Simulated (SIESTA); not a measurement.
## A short convergence ladder for Na3BrO (Pm-3m, 5 atoms in the cell)

```
CELL_PARAMETERS angstrom
      4.51046     0.00000     0.00000
      0.00000     4.51046     0.00000
      0.00000     0.00000     4.51046
ATOMIC_POSITIONS crystal
  Na 0.00000 0.50000 0.50000
  Na 0.50000 0.00000 0.50000
  Na 0.50000 0.50000 0.00000
  Br 0.00000 0.00000 0.00000
  O  0.50000 0.50000 0.50000
```

Base method: LDA PW92, numerical atomic orbitals DZP, PseudoDojo LDA standard norm-conserving potentials (rewritten from UPF to PSML) run with SIESTA.

Base settings: XC.functional = LDA; XC.authors = PW92; potentials = PseudoDojo LDA standard; PAO.BasisSize = DZP; PAO.EnergyShift = 0.01 Ry; MeshCutoff = 350 Ry; kgrid.MonkhorstPack = 5 5 5; OccupationFunction = FD; ElectronicTemperature = 0.02 eV; MaxSCFIterations = 150.

Core times come from one kind of shared machine, to one figure; runs under 30 s give none.

**The force threshold of a relaxation**

On Na3BrO (P4mm, 5 atoms in the cell): one atom moved by 0.15 angstrom.

In this ladder: MD.TypeOfRun = FIRE; MD.Steps = 40.

The mesh stays at the base's, so the ladder's end is converged at best in this setting alone.

Only quantities that move along the ladder and can be compared are tabulated.

```tsv
MD.MaxForceTol	free energy less the last step's (meV/atom)	largest force left (eV/Å)	relaxation steps	core time / last (rough)
0.2 eV/Ang	1.15	0.1740	4	0.2
0.1 eV/Ang	0.21	0.0936	10	0.4
0.05 eV/Ang	0.11	0.0485	11	0.5
0.03 eV/Ang	0.05	0.0275	21	0.8
0.02 eV/Ang	0.03	0.0189	24	0.9
0.01 eV/Ang	0.00	0.0090	28	1
```

The largest force left falls along the ladder because each run stops once it is below the threshold; it shows where the relaxation stopped, not whether the energy has converged.

Coarsest MD.MaxForceTol that holds the free energy within 0.5 meV/atom of the last step, with all finer ones: 0.1 eV/Ang, at about 0.4 of the last step's time; the step before is off by 1.2 meV/atom.

On the base run: the starting cell comes from a database of computed structures (which also holds hypothetical and non-ambient phases and stackings), without a prior relaxation at this level. Its lattice was rescaled by up to half a per cent. Values carry the incompleteness of an atom-centred basis. A gap is left out here, as mesh or smearing make it unsure.

Left out of this page: 3 runs of the series failed or unconverged.
